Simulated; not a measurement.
```xyz
16
Lattice="-0.0012 5.3385 5.3361 5.3349 0.0000 5.3349 5.3361 5.3385 -0.0012" Properties=species:S:1:pos:R:3 pbc="T T T"
Li    -0.0347     0.0000    -0.0347
Li     2.6681     2.7109    -0.0006
Li     2.7128     0.0000     2.7128
Li     5.3355     2.6276     2.6669
Li    -0.0006     2.7109     2.6681
Li     2.6221     5.3385     2.6221
Li     2.6669     2.6276     5.3355
Li     5.3696     5.3385     5.3696
Br     2.6675     2.6693     2.6675
Br     5.3355     5.3385     2.6669
Cl     5.3349     2.6693     5.3349
Cl     8.0030     5.3385     5.3344
Br     2.6669     5.3385     5.3355
Cl     5.3349     8.0078     5.3349
Cl     5.3344     5.3385     8.0030
Br     8.0024     8.0078     8.0024
```

Level of theory: PBE (plane waves to 420 eV, PAW). Spin–orbit coupling is left out; PBE gaps are too small against experiment. Its k-point mesh 4×4×4, Fermi–Dirac width 0.01 eV.

Problem. Give the composition and order of this alloy cell, and its volume, bond lengths and gap.

Solution. A 16-atom cell of Li(Cl,Br) started in the rock salt structure, site fractions Cl 0.500, Br 0.500, short-range order -0.17 among the nearest mixed sites of the first mixed sublattice (0 is random, a negative value favours unlike neighbours), space group Imma at the end, an ordered arrangement that its symmetry holds.
```
Quantity                                                                                          Value
---------------------------------------------------------  --------------------------------------------
volume per atom                                                                                19.00 Å³
Cl–Li bonds (within 1.22 times the sum of covalent radii)  2.648 Å on average, from 2.623 to 2.670 (24)
Br–Li bonds (within 1.22 times the sum of covalent radii)  2.689 Å on average, from 2.668 to 2.714 (24)
PBE gap over the mesh and listed points off it                                                  5.21 eV
```
